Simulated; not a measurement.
**Pb(Se,Te): Pb8Se5Te3**

A 32-atom cell of Pb(Se,Te) started in the rock salt structure, site fractions Se 0.625, Te 0.375, short-range order -0.02 among the nearest mixed sites (0 is random, a negative value favours unlike neighbours), space group Fmm2 at the end, an ordered arrangement that its symmetry holds.

The mixing enthalpy is taken against the end members in the rock salt type, relaxed in the same cell and mesh.

Calculation: PBE (plane waves to 420 eV, PAW). No spin–orbit coupling; with elements this heavy it can move edges by tenths of an eV. Its k-point mesh 3×3×3, Fermi–Dirac width 0.01 eV.

| Item | Value |
|---|---|
| volume per atom | 32.11 Å³ |
| Pb–Se bonds | 3.142 Å on average, from 3.088 to 3.199 (60) |
| Pb–Te bonds | 3.243 Å on average, from 3.181 to 3.282 (36) |
| mixing enthalpy per site of the mixed sublattice | 28 meV |
| departure of the mean lattice parameter from Vegard's line | under 0.15 %, inside the noise of the relaxations |
| PBE gap over the mesh and listed points off it | 0.40 eV |

```
CELL_PARAMETERS angstrom
     -6.35181     6.35181     6.36659
      6.35181    -6.35181     6.36659
      6.35201     6.35201    -6.36659
ATOMIC_POSITIONS crystal
  Pb 0.00576 0.24422 0.75007
  Pb 0.00828 0.49172 0.50000
  Pb 0.99974 0.76327 0.25006
  Pb 0.24969 0.01322 0.74994
  Pb 0.99984 0.00488 0.00473
  Pb 0.25004 0.24996 0.50000
  Pb 0.25578 0.49424 0.24993
  Pb 0.50585 0.74431 0.75007
  Pb 0.25723 0.75006 0.00729
  Pb 0.49969 0.00031 0.50000
  Pb 0.48678 0.25031 0.25006
  Pb 0.73673 0.50026 0.74994
  Pb 0.49512 0.50016 0.99527
  Pb 0.74427 0.75573 0.50000
  Pb 0.75569 0.99415 0.24993
  Pb 0.74994 0.24277 0.99271
  Se 0.50034 0.74961 0.24995
  Te 0.49994 0.00006 0.00000
  Se 0.49848 0.25033 0.74881
  Te 0.75010 0.49994 0.25004
  Se 0.49832 0.49941 0.50000
  Se 0.74940 0.75060 0.00000
  Se 0.75039 0.99966 0.75005
  Se 0.00160 0.24845 0.25004
  Te 0.74972 0.24995 0.50000
  Te 0.99994 0.50006 0.00000
  Te 0.00006 0.74990 0.74996
  Se 0.24967 0.00152 0.25119
  Se 0.00059 0.00168 0.50000
  Se 0.24940 0.25060 0.00000
  Se 0.25155 0.49840 0.74996
  Te 0.25005 0.75028 0.50000
```
